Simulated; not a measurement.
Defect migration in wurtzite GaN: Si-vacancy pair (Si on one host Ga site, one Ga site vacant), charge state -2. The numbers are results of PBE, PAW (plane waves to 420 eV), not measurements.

Cell of 72 host sites held at the relaxed PBE lattice; one k-point at (0.125, 0.250, 0.250); Fermi-Dirac width 0.01 eV, spin-restricted; finite-size errors left in. No zero-point or tunnelling terms. The charge state is imposed; whether it is stable for some Fermi level was not computed. Forms of the defect that were not tried may lie lower. The start lies 0.12 eV above the lowest site run (PBE).

Barriers: single points on a 2×2×2 k-point mesh shifted by half a step along c at the bands' geometries (they differ from the bands' own by up to 0.06 eV, and are uncertain by about as much).

The step: a nearby Ga atom hops onto the vacant site (Si-vacancy distance between ideal sites 3.21 Å before, 3.22 Å after). Atoms about the jump, Cartesian Å from the middle of the jump, before and after:

```json
[
 {"atom": "Ga1", "x0": "-0.02", "y0": "0.88", "z0": "-1.24", "x1": "0.02", "y1": "-0.88", "z1": "1.24"},
 {"atom": "N2", "x0": "0.01", "y0": "1.05", "z0": "0.62", "x1": "0.01", "y1": "0.93", "z1": "0.82"},
 {"atom": "N3", "x0": "-0.15", "y0": "-1.05", "z0": "-1.94", "x1": "-0.12", "y1": "-1.21", "z1": "-1.97"},
 {"atom": "N4", "x0": "1.71", "y0": "-1.92", "z0": "0.62", "x1": "1.62", "y1": "-1.87", "z1": "0.66"},
 {"atom": "N5", "x0": "-1.78", "y0": "-1.98", "z0": "0.39", "x1": "-1.60", "y1": "-1.88", "z1": "0.48"},
 {"atom": "Si6", "x0": "-1.63", "y0": "-1.89", "z0": "-1.30", "x1": "-1.56", "y1": "-1.89", "z1": "-1.35"},
 {"atom": "Ga7", "x0": "1.59", "y0": "-1.89", "z0": "-1.24", "x1": "1.56", "y1": "-1.85", "z1": "-1.32"},
 {"atom": "N8", "x0": "-1.61", "y0": "1.84", "z0": "-1.97", "x1": "-1.67", "y1": "1.90", "z1": "-2.02"},
 {"atom": "N9", "x0": "1.63", "y0": "1.84", "z0": "-1.97", "x1": "1.79", "y1": "1.94", "z1": "-2.03"},
 {"atom": "Ga10", "x0": "1.57", "y0": "1.80", "z0": "1.29", "x1": "1.58", "y1": "1.82", "z1": "1.28"},
 {"atom": "Ga11", "x0": "-1.55", "y0": "1.82", "z0": "1.30", "x1": "-1.56", "y1": "1.83", "z1": "1.28"},
 {"atom": "Ga12", "x0": "3.22", "y0": "0.90", "z0": "-1.29", "x1": "3.20", "y1": "0.94", "z1": "-1.32"},
 {"atom": "Ga13", "x0": "-3.19", "y0": "0.91", "z0": "-1.30", "x1": "-3.10", "y1": "0.93", "z1": "-1.32"},
 {"atom": "N14", "x0": "3.23", "y0": "0.92", "z0": "0.67", "x1": "3.23", "y1": "0.92", "z1": "0.67"},
 {"atom": "N15", "x0": "-3.21", "y0": "0.92", "z0": "0.66", "x1": "-3.20", "y1": "0.92", "z1": "0.66"},
 {"atom": "Ga16", "x0": "-0.02", "y0": "-0.96", "z0": "-3.97", "x1": "-0.02", "y1": "-0.92", "z1": "-3.87"},
 {"atom": "N17", "x0": "-3.10", "y0": "-1.01", "z0": "-1.94", "x1": "-3.07", "y1": "-1.04", "z1": "-1.91"},
 {"atom": "Ga18", "x0": "3.17", "y0": "-0.96", "z0": "1.29", "x1": "3.22", "y1": "-0.93", "z1": "1.30"},
 {"atom": "N19", "x0": "3.23", "y0": "-0.95", "z0": "-1.97", "x1": "3.23", "y1": "-0.95", "z1": "-1.96"},
 {"atom": "Ga20", "x0": "-3.16", "y0": "-0.96", "z0": "1.25", "x1": "-3.20", "y1": "-0.94", "z1": "1.26"},
 {"atom": "N21", "x0": "0.02", "y0": "-0.95", "z0": "3.46", "x1": "0.01", "y1": "-0.98", "z1": "3.26"}
]
```

Problem. Predict the transition state.

Solution. 
| atom | x | y | z |
|---|---|---|---|
| Ga1 | 0.04 | -0.05 | -0.43 |
| N2 | 0.00 | 1.14 | 0.88 |
| N3 | -0.14 | -1.23 | -1.92 |
| N4 | 1.63 | -1.77 | 0.52 |
| N5 | -1.72 | -1.88 | 0.37 |
| Si6 | -1.68 | -1.99 | -1.35 |
| Ga7 | 1.73 | -2.02 | -1.36 |
| N8 | -1.62 | 1.79 | -1.95 |
| N9 | 1.70 | 1.82 | -1.95 |
| Ga10 | 1.65 | 1.90 | 1.34 |
| Ga11 | -1.63 | 1.92 | 1.34 |
| Ga12 | 3.23 | 0.91 | -1.31 |
| Ga13 | -3.15 | 0.91 | -1.32 |
| N14 | 3.24 | 0.96 | 0.67 |
| N15 | -3.21 | 0.94 | 0.66 |
| Ga16 | 0.00 | -0.92 | -3.96 |
| N17 | -3.11 | -1.06 | -1.96 |
| Ga18 | 3.17 | -0.91 | 1.28 |
| N19 | 3.28 | -0.96 | -1.99 |
| Ga20 | -3.17 | -0.92 | 1.25 |
| N21 | 0.02 | -0.93 | 3.44 |
It lies 1.95 eV above the start and 2.07 eV above the end. The saddle point's order was not checked.
